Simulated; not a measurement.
We consider LaN (model structure, started from the HgO type, Fm-3m, No. 225, 6 atoms in the cell), described by r²SCAN (PAW).

Run with plane-wave cutoff 560 eV, 12×12×4 k mesh (along the axes of the cell as run), Fermi–Dirac smearing 0.01 eV, scalar-relativistic PAW data made under PBE.

Cell (relaxed at this level):

```cif
data_La3N3
_chemical_formula_sum 'La3 N3'
_space_group_name_H-M_alt 'P 1'
_space_group_IT_number 1
_cell_length_a 3.75128
_cell_length_b 3.75128
_cell_length_c 9.18857
_cell_angle_alpha 90.000
_cell_angle_beta 90.000
_cell_angle_gamma 120.000
loop_
_space_group_symop_operation_xyz
  'x, y, z'
loop_
_atom_site_label
_atom_site_type_symbol
_atom_site_fract_x
_atom_site_fract_y
_atom_site_fract_z
_atom_site_occupancy
La1 La 0.33335 0.33335 0.50000 1
La2 La 0.66665 0.00000 0.83333 1
La3 La 0.00000 0.66665 0.16667 1
N1 N 0.33334 0.33334 0.00000 1
N2 N 0.66666 0.00000 0.33333 1
N3 N 0.00000 0.66666 0.66667 1
```

Problem. Give the computed band gap and Γ–Γ gap.

Solution. 
- band gap: 0.21 eV
- Γ–Γ gap: 3.53 eV

Spin–orbit coupling is not included; it can close the smallest gap of 0.21 eV.

Computed values are for the static lattice.

Cost on a shared machine: around 40 core-seconds (rough).

A model structure was made by putting elements into a prototype or built by hand; here it ended with the formula and space group of a phase in our tables.

The program is a quantum-chemistry and plane-wave code.
